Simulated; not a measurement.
Start of a relaxation of (Al,Ga)(P,As) alloy cell Al7Ga9As9P7 (zinc blende start), prepared with a machine-learned potential:

```yaml
crystal:
  lattice:
    - [-5.62683, 5.62827, 5.63092]
    - [5.62896, -5.62603, 5.63081]
    - [5.63075, 5.62994, -5.62868]
  atoms:
    - { symbol: Al, position: [0.01241, 0.26349, 0.76226] }
    - { symbol: Ga, position: [0.99856, 0.49944, 0.48781] }
    - { symbol: Ga, position: [0.98724, 0.74145, 0.24862] }
    - { symbol: Ga, position: [0.25160, 0.99882, 0.74957] }
    - { symbol: Al, position: [0.01127, 0.01013, 0.01481] }
    - { symbol: Ga, position: [0.26021, 0.26013, 0.50088] }
    - { symbol: Al, position: [0.25310, 0.50058, 0.24855] }
    - { symbol: Al, position: [0.50156, 0.74180, 0.73702] }
    - { symbol: Al, position: [0.25732, 0.74823, 0.00993] }
    - { symbol: Ga, position: [0.50068, 0.98990, 0.49290] }
    - { symbol: Ga, position: [0.49143, 0.23788, 0.25090] }
    - { symbol: Al, position: [0.74045, 0.50168, 0.75324] }
    - { symbol: Al, position: [0.49586, 0.50875, 0.99640] }
    - { symbol: Ga, position: [0.73972, 0.74835, 0.48774] }
    - { symbol: Ga, position: [0.74312, 0.99247, 0.25052] }
    - { symbol: Ga, position: [0.75948, 0.25897, 0.01080] }
    - { symbol: P, position: [0.25508, 0.50385, 0.00770] }
    - { symbol: As, position: [0.25325, 0.74698, 0.75298] }
    - { symbol: As, position: [0.24913, 0.99850, 0.49447] }
    - { symbol: As, position: [0.50204, 0.25851, 0.00670] }
    - { symbol: P, position: [0.25440, 0.25676, 0.25444] }
    - { symbol: P, position: [0.49662, 0.50136, 0.75036] }
    - { symbol: P, position: [0.49615, 0.74469, 0.49239] }
    - { symbol: As, position: [0.74643, 0.99576, 0.99705] }
    - { symbol: P, position: [0.49984, 0.99598, 0.25137] }
    - { symbol: As, position: [0.75023, 0.24998, 0.74837] }
    - { symbol: As, position: [0.74572, 0.49832, 0.49822] }
    - { symbol: As, position: [0.00148, 0.74923, 0.00043] }
    - { symbol: P, position: [0.74327, 0.74620, 0.24549] }
    - { symbol: As, position: [0.99534, 0.00032, 0.75046] }
    - { symbol: As, position: [0.00141, 0.24851, 0.49860] }
    - { symbol: P, position: [0.00561, 0.50299, 0.24900] }
```

Calculation: PBE (plane waves to 420 eV, PAW). No spin–orbit coupling. Its k-point mesh 3×3×3, Fermi–Dirac width 0.01 eV.

Held fixed: nothing of the cell; free forces relaxed under 0.03 eV/Å.

Q: What does it relax into, and how much energy is released?

A: The energy falls by 0.137 eV, and the end has space group P1.

```yaml
crystal:
  lattice:
    - [-5.63132, 5.63146, 5.63318]
    - [5.63297, -5.63098, 5.63436]
    - [5.63650, 5.63617, -5.63271]
  atoms:
    - { symbol: Al, position: [0.00881, 0.25964, 0.75826] }
    - { symbol: Ga, position: [0.99891, 0.49953, 0.49280] }
    - { symbol: Ga, position: [0.99207, 0.74407, 0.25013] }
    - { symbol: Ga, position: [0.25179, 0.00056, 0.75043] }
    - { symbol: Al, position: [0.00766, 0.00714, 0.00893] }
    - { symbol: Ga, position: [0.25570, 0.25573, 0.49909] }
    - { symbol: Al, position: [0.25132, 0.50048, 0.24995] }
    - { symbol: Al, position: [0.50135, 0.74506, 0.74189] }
    - { symbol: Al, position: [0.25511, 0.74828, 0.00591] }
    - { symbol: Ga, position: [0.49939, 0.99202, 0.49390] }
    - { symbol: Ga, position: [0.49390, 0.24279, 0.25006] }
    - { symbol: Al, position: [0.74405, 0.50103, 0.75057] }
    - { symbol: Al, position: [0.49863, 0.50618, 0.99917] }
    - { symbol: Ga, position: [0.74200, 0.74856, 0.49183] }
    - { symbol: Ga, position: [0.74466, 0.99398, 0.25018] }
    - { symbol: Ga, position: [0.75585, 0.25588, 0.00695] }
    - { symbol: P, position: [0.25405, 0.50289, 0.00546] }
    - { symbol: As, position: [0.25253, 0.74793, 0.75067] }
    - { symbol: As, position: [0.24944, 0.99890, 0.49708] }
    - { symbol: As, position: [0.50113, 0.25464, 0.00326] }
    - { symbol: P, position: [0.25193, 0.25408, 0.25168] }
    - { symbol: P, position: [0.49903, 0.50156, 0.75021] }
    - { symbol: P, position: [0.49669, 0.74573, 0.49501] }
    - { symbol: As, position: [0.74995, 0.99832, 0.99996] }
    - { symbol: P, position: [0.49855, 0.99628, 0.24939] }
    - { symbol: As, position: [0.75018, 0.25018, 0.74948] }
    - { symbol: As, position: [0.74690, 0.49908, 0.49837] }
    - { symbol: As, position: [0.00093, 0.75003, 0.00203] }
    - { symbol: P, position: [0.74518, 0.74724, 0.24714] }
    - { symbol: As, position: [0.99857, 0.00105, 0.75045] }
    - { symbol: As, position: [0.00052, 0.24989, 0.49989] }
    - { symbol: P, position: [0.00325, 0.50127, 0.24989] }
```
